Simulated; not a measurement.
Consider Sn (space group I4_1/amd, No. 141; relaxed with 0.1 eV smearing).

```
Sn
1.0
   -2.94409     2.94409     1.59361
    2.94409    -2.94409     1.59361
    2.94409     2.94409    -1.59361
Sn
2
Direct
  0.75000   0.25000   0.50000
  0.00000   0.00000   0.00000
```

Cartesian axes are those of the cell as printed.

Calculations: r2SCAN, no spin-orbit coupling, earlier PAW set.

Strains are applied to the cell and any free atomic positions relax; under stress the whole cell relaxes.

One change was made to it. Results:

| quantity | base | after |
|---|---|---|
| energy relative to the base (free energy F) | 0 meV/atom | +86 meV/atom |
| volume per atom | 27.63 Å³ | 29.90 Å³ |
| band gap | zero | zero |

Which of these changes matches the shifts?
A) uniaxial strain ε_zz = +0.59 %
B) uniaxial strain ε_yy = +4.18 %
C) uniaxial stress, 8 GPa tension along x

C, uniaxial stress, 8 GPa tension along x. Under this load the crystal did not just stretch: it relaxed into the simple hexagonal structure (P6/mmm), so its energy and volume are those of another phase under tension. For comparison, the energy relative to the base in the other runs: uniaxial strain ε_zz = +0.59 % gives +0.3 meV/atom; uniaxial strain ε_yy = +4.18 % gives +12 meV/atom.

Beyond what the load breaks, stability against distortions was not tested.
